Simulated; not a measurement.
Take CdGeAs2 in the chalcopyrite structure (space group I-42d, No. 122; a = 5.9420 Å, c = 11.3119 Å) as the base.

Structures relaxed with PBEsol (PAW; 420 eV plane waves; scalar-relativistic without spin-orbit coupling).

Base:

Simulated powder pattern, Cu Kα1, λ = 1.54056 Å (kinematic, ideal powder, no thermal factors, no anomalous dispersion; the 10 strongest lines at most, above 2 %, up to 2θ = 90°):

| 2θ (°) | I/Imax (%) | hkl |
|---|---|---|
| 26.40 | 100 | (112) |
| 43.02 | 25 | (220) |
| 44.18 | 48 | (204) |
| 51.18 | 30 | (312) |
| 53.21 | 14 | (116) |
| 62.47 | 7.8 | (400) |
| 70.73 | 11 | (316) |
| 79.66 | 15 | (424) |
| 82.09 | 7.4 | (228) |
| 84.89 | 6.4 | (512) |

Now apply this change: hydrostatic tension (pressure −1 GPa).

**Question.** Where do the lines fall after the change?

**Answer.** 
Simulated powder pattern, Cu Kα1, λ = 1.54056 Å (kinematic, ideal powder, no thermal factors, no anomalous dispersion; the 10 strongest lines at most, above 2 %, up to 2θ = 90°):

```csv
2θ (°),I/Imax (%),hkl
26.25,100,(112)
42.77,25,(220)
43.91,48,(204)
50.88,30,(312)
52.87,14,(116)
62.08,7.8,(400)
70.26,11,(316)
79.12,15,(424)
81.50,7.4,(228)
84.30,6.4,(512)
```

The indices refer to the base's conventional cell; one index is shown for lines that coincide.

Load acts through the strain it causes; cell and atoms are relaxed under it. No phonon test of stability was made.
